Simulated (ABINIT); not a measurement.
A user runs ABINIT on a (001) slab of Hf (cut from a parent of space group no. 194; 4 atoms in the cell) and asks whether the run is sound. The aim is a self-consistent single point with DFT, PBE, plane waves, norm-conserving pseudopotentials (PseudoDojo nc-sr-05 PBE standard).

Cell that was meant: a = 3.2039 Å, b = 3.2039 Å, c = 17.5676 Å, α = 90.00°, β = 90.00°, γ = 120.00°.

Part of the input:

```
# Hf, PseudoDojo nc-sr-04 LDA standard
pp_dirpath "./"
pseudos "Hf.upf"
acell 3*1.0
[...]
         0.3333333333    0.6666666667    0.5717970000
         0.6666666667    0.3333333333    0.7153850000
ecut 58 Ry
ixc 11
occopt 3
tsmear 0.1 eV
nband 31
```

Log, with long lists cut:

```
 Symmetries : space group P-3 m 1 (#164); Bravais hP (primitive hexag.)

 -outvars: echo values of preprocessed input variables --------
   [... lines left out ...]
 Unit cell volume ucvol=  1.0538776E+03 bohr^3
 Angles (23,13,12)=  9.00000000E+01  9.00000000E+01  1.20000000E+02 degrees

 getcut: wavevector=  0.0000  0.0000  0.0000  ngfft=  30  30 162
         ecut(hartree)=     29.000   => boxcut(ratio)=   2.01298

12 -1012 3 -1 1618                            pspcod,pspxc,lmax,lloc,mmax
     nproj     2     2     2     2

   4.21217353E+03                                ecore*ucvol(ha*bohr**3)

_setup2: Arith. and geom. avg. npw (full set) are    7860.583    7860.563
--- !BeginCycle
solver: {iscf: 7, nstep: 80, nline: 4, wfoptalg: 0, }
tolerances: {toldfe: 1.00E-09, }
...

     iter   Etot(hartree)      deltaE(h)  residm     vres2
 ETOT  1  -224.92075148830    -2.249E+02 8.458E-02 9.562E+04
 ETOT  2  -211.57782636218     1.334E+01 1.574E-02 9.309E+05
 ETOT  3  -226.29882411087    -1.472E+01 3.339E-02 4.439E+02
 ETOT  4  -226.33015734910    -3.133E-02 1.021E-02 1.484E+03
 ETOT  5  -226.33546818997    -5.311E-03 4.085E-03 1.089E+03
   [... 8 lines left out ...]
 ETOT 14  -226.34879799161    -5.621E-09 1.088E-04 1.160E-04
 ETOT 15  -226.34879799268    -1.070E-09 1.102E-04 2.117E-05
 ETOT 16  -226.34879799309    -4.113E-10 7.520E-05 1.732E-06
 ETOT 17  -226.34879799313    -4.161E-11 1.230E-04 6.829E-08
 At SCF step   17, etot is converged :
  for the second time, diff in etot=  4.161E-11 < toldfe=  1.000E-09

 Cartesian components of stress tensor (hartree/bohr^3)
  sigma(1 1)=  1.00044771E-04  sigma(3 2)=  0.00000000E+00
  sigma(2 2)=  1.00044771E-04  sigma(3 1)=  0.00000000E+00
  sigma(3 3)=  8.73667375E-05  sigma(2 1)= -2.71905919E-14

 ----iterations are completed or convergence reached----

 reduced coordinates (array xred) for    4 atoms
       0.333333333333      0.666666666667      0.284615000000
       0.666666666667      0.333333333333      0.428203000000
       0.333333333333      0.666666666667      0.571797000000
       0.666666666667      0.333333333333      0.715385000000
 cartesian forces (eV/Angstrom) at end:
   [... lines left out ...]
 Fermi (or HOMO) energy (eV) =   4.36279   Average Vxc (eV)=  -7.81508
total_energy        : -2.26348797993132E+02
   [... lines left out ...]
total_energy_eV     : -6.15926402844070E+03
band_energy         : -3.89937184865474E+01
...

-Cartesian components of stress tensor (GPa)         [Pressure= -2.8191E+00 GPa]
- sigma(1 1)=  2.94341828E+00  sigma(3 2)=  0.00000000E+00
- sigma(2 2)=  2.94341828E+00  sigma(3 1)=  0.00000000E+00
- sigma(3 3)=  2.57041773E+00  sigma(2 1)= -7.99974699E-10

 Calculation completed.
```

Problem. Can these results be used? Check the input.

Solution. The run is not sound. The fault is potentials made for another functional. A pseudopotential or PAW dataset holds the core screening of the functional that it was made with. To fix it, use potentials made for the functional of the run. The run converged in 17 iterations, and against the sound input the largest force moves little (0.817 to 0.824 eV/Å).

An input that runs soundly differs in these lines (not the only fix). The first line is only a comment: the change that matters is the file `Hf.upf` itself, replaced by the PBE potential under the same name. Without `ixc`, ABINIT takes the functional from that file:
```diff
-# Hf, PseudoDojo nc-sr-04 LDA standard
+# Hf, PseudoDojo nc-sr-05 PBE standard
-ixc 11
```

With that input, the run converged in 17 iterations: free energy E − TS -6138.40 eV; Fermi level (on the code's own zero) 4.42 eV; pressure averaged over the cell with its vacuum -2.00 GPa; largest force (vector length) 0.817 eV/Å (DFT, PBE, plane waves, norm-conserving pseudopotentials (PseudoDojo nc-sr-05 PBE standard)).

On the sound input: the starting cell comes from a database of computed structures (which also holds hypothetical and non-ambient phases and stackings), without a prior relaxation at this level. The slab is cut from that crystal, and its faces are unrelaxed. Its lattice was rescaled in the plane by a random factor within 2.5 % of one.
